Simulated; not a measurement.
A self-consistent single point of In2CdS4 (Fd-3m, 14 atoms in the cell) with the unnamed code.

Method of the run: PBE (plane waves, PAW; the unnamed code).

```
CELL_PARAMETERS angstrom
      0.00000     5.22301     5.22301
      5.22301     0.00000     5.22301
      5.22301     5.22301     0.00000
ATOMIC_POSITIONS crystal
  In 0.12500 0.12500 0.12500
  In 0.62500 0.12500 0.12500
  In 0.12500 0.62500 0.12500
  In 0.12500 0.12500 0.62500
  Cd 0.75000 0.75000 0.75000
  Cd 0.50000 0.50000 0.50000
  S  0.36260 0.36260 0.36260
  S  0.91220 0.36260 0.36260
  S  0.36260 0.91220 0.36260
  S  0.36260 0.36260 0.91220
  S  0.88740 0.88740 0.88740
  S  0.33780 0.88740 0.88740
  S  0.88740 0.33780 0.88740
  S  0.88740 0.88740 0.33780
```

Reference input (self-consistent single point, DFT, PBE, plane waves, default PAW files): basis.ecutwfc = 420 eV; kpoints.mp_grid.grid = 6 6 6; hamiltonian.xc = pbe; hamiltonian.pseudopotentials = {kind: paw} (the program's default PAW files); scf.occupations.method = fermi_dirac; scf.occupations.width = 0.1 eV. This run's input differs from it in these lines:

Unnamed-code input:
```diff
@@ -21,3 +21,3 @@
 basis:
-  ecutwfc: 420.0
+  ecutwfc: 295.0
 kpoints:
```

Output, abridged:

```
SCF iter   1: F=—  HF=-46122.003822 eV  |F-HF|=—  |Δ(HF+E_count)|=         —  Δρ=3.92e-3  dr2=1.41e-2  ethr=1.77e-3  ⟨swp⟩=8.1  Hψ=5443  notcnv=0  defer=2
all-band conjugate gradients solve this SCF's bands
preconditioner: auto → Resta (q_TF=auto, 2.424 Å⁻¹)
SCF iter   2: F=—  HF=-46121.995212 eV  |F-HF|=—  |Δ(HF+E_count)|=   8.61e-3  Δρ=1.46e-3  dr2=2.37e-3  ethr=1.00e-5  ⟨swp⟩=2.1  Hψ=2603  notcnv=0  defer=2
   [... lines left out ...]
SCF iter   4: F=—  HF=-46121.995745 eV  |F-HF|=—  |Δ(HF+E_count)|=   1.57e-4  Δρ=8.27e-5  dr2=1.49e-5  ethr=1.72e-7  ⟨swp⟩=2.0  Hψ=1787  notcnv=0  defer=2
SCF iter   5: F=—  HF=-46121.995920 eV  |F-HF|=—  |Δ(HF+E_count)|=   1.75e-4  Δρ=1.99e-5  dr2=1.24e-6  ethr=1.06e-8  ⟨swp⟩=2.0  Hψ=1826  notcnv=0  defer=2
SCF iter   6: F=—  HF=-46121.995921 eV  |F-HF|=—  |Δ(HF+E_count)|=   1.52e-6  Δρ=5.90e-6  dr2=1.86e-7  ethr=8.86e-10  ⟨swp⟩=2.1  Hψ=1876  notcnv=0  defer=2
SCF iter   7: F=-46121.995922 eV  HF=-46121.995922 eV  |F-HF|=1.41e-8  |Δ(HF+E_count)|=   2.95e-7  Δρ=1.74e-6  dr2=1.20e-8  ethr=7.14e-11  ⟨swp⟩=9.6  Hψ=5155  notcnv=0
SCF 1 converged in 7 iterations: F = -46121.995922 eV  dr2 = 1.20e-8
Free energy (F): -46121.995922 eV
Internal energy: -46121.995911 eV  (E = F + TS)
E sigma→0 (E₀):  -46121.995917 eV
Entropy (-TS):   -0.000011 eV (-0.001 meV/atom)
Fermi energy:    9.723036 eV
--- Forces (eV/Å), atoms counted from 1 ---
  atom   1  In     0.00000000    -0.00000000     0.00000000
  atom   2  In     0.00000000    -0.00000000     0.00000000
  atom   3  In     0.00000000    -0.00000000    -0.00000000
  atom   4  In     0.00000000    -0.00000000     0.00000000
  atom   5  Cd    -0.00000000    -0.00000000    -0.00000000
  atom   6  Cd     0.00000000     0.00000000    -0.00000000
  atom   7  S      0.97904713     0.97904713     0.97904713
  atom   8  S      0.97904713    -0.97904713    -0.97904713
   [... lines left out ...]
  atom  14  S      0.97904713     0.97904713    -0.97904713
--- Stress (GPa, compression-positive) ---
       17.063464      -0.000000       0.000000
       -0.000000      17.063464      -0.000000
        0.000000      -0.000000      17.063464
  P = ⅓ Tr σ = 17.0635 GPa (170.635 kbar)
  The stress holds the Pulay correction. Without it, at fixed plane waves, as pw.x and ABINIT print it: P = 12.1156 GPa
```

The run converged in 7 iterations. Against the reference run the free energy goes up by 58.6 meV/atom, the pressure goes from 16.85 to 17.06 GPa, the largest force moves little (1.688 to 1.696 eV/Å) and the gap on the mesh hardly changes (2.074 to 2.077 eV).

The starting cell was generated: these elements placed on a structure prototype, without a prior relaxation; it need not be a known phase or ordering of this composition. Its lattice was rescaled by a random factor within 2.5 % of one. Forces in this geometry exceed 1 eV/Å. The unnamed code's pressure includes its estimate of the finite-basis (Pulay) stress. Without the estimate this run gives 12.12 GPa. The cutoff lies below the one recommended for these files.
